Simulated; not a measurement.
Most stable of the computed structures of the (0001) surface of wurtzite ZnO (Zn plane on top) against the chemical potentials. Δμ(H) counts from half an H2 molecule at 0 K; Δμ(Zn) runs from -2.85 eV (O-rich) to 0 (Zn-rich), a span set by the bulk's formation energy. Candidates: 2x2 Zn adatom at T4; Zn trimer, 2x2; 2x2 O adatom at T1 (2 O–Zn bonds formed); 2x2 O adatom at T4 (1 O–O bonds broke); 2x2 with 2 H on 4 top atoms; H on every top atom; 2x2 Zn adatom at T1; 2x2 Zn adatom at H3; 2x2 O adatom at H3; 2x2 Zn vacancy; 2x2 cell from a buckled start; O trimer, 2x2 (2 O–O bonds broke); OH on every top atom; 2x2 with 2 OH on 4 top atoms (2 O–Zn bonds formed); 2x2 with 1 H on 4 top atoms [spin start, no net moment]; 2x2 with 3 H on 4 top atoms (like top atoms buckled by 0.4 Å) [spin, 1.0 μB a cell]; relaxed from the ideal Zn-terminated 1x1. Reservoirs: Zn: hcp Zn, O: ½ O2(g). These are constructed structures in small cells; real faces may alloy, dewet or reconstruct in larger ones, and not all known structures of the face are among them. Water is not counted as a competing phase: where Δμ(H) is high and Δμ(Zn) low, hydrogen and oxygen would form it first, so that corner of the table is out of reach in equilibrium and only ranks the structures formally. Slabs of about 14 Å with all that they carry, Fermi-Dirac smearing of 0.025 eV. Bottom of the slabs: H caps. Relaxed from the named starts with such symmetry as they have, on meshes of like density; energies extrapolated to zero smearing; no spin-orbit coupling, no U. Spin-polarised runs, if any, are marked in brackets, and their order is one that fits the cell; the others ran without spin.

The numbers are results of PBE (plane waves to 420 eV, PAW), not measurements.

| Δμ(H) (eV) | Δμ(Zn) = -2.85 eV | Δμ(Zn) = -2.13 eV | Δμ(Zn) = -1.42 eV | Δμ(Zn) = -0.71 eV | Δμ(Zn) = 0.00 eV |
|---|---|---|---|---|---|
| -2.0 | 2x2 Zn vacancy | 2x2 Zn vacancy | 2x2 Zn vacancy | 2x2 Zn vacancy | 2x2 cell from a buckled start |
| -1.5 | 2x2 with 2 OH on 4 top atoms | 2x2 with 2 OH on 4 top atoms | 2x2 Zn vacancy | 2x2 Zn vacancy | 2x2 cell from a buckled start |
| -1.0 | 2x2 with 2 OH on 4 top atoms | ___ | 2x2 with 2 OH on 4 top atoms | 2x2 Zn vacancy | 2x2 cell from a buckled start |
| -0.5 | OH on every top atom | 2x2 with 2 OH on 4 top atoms | 2x2 with 2 OH on 4 top atoms | 2x2 with 2 OH on 4 top atoms | 2x2 with 1 H on 4 top atoms |
| 0.0 | ___ | 2x2 with 2 OH on 4 top atoms | 2x2 with 2 OH on 4 top atoms | 2x2 with 2 OH on 4 top atoms | 2x2 with 2 OH on 4 top atoms |

Question: What belongs in the gaps?

Answer: 
- -1.0, Δμ(Zn) = -2.13 eV: 2x2 with 2 OH on 4 top atoms
- 0.0, Δμ(Zn) = -2.85 eV: OH on every top atom
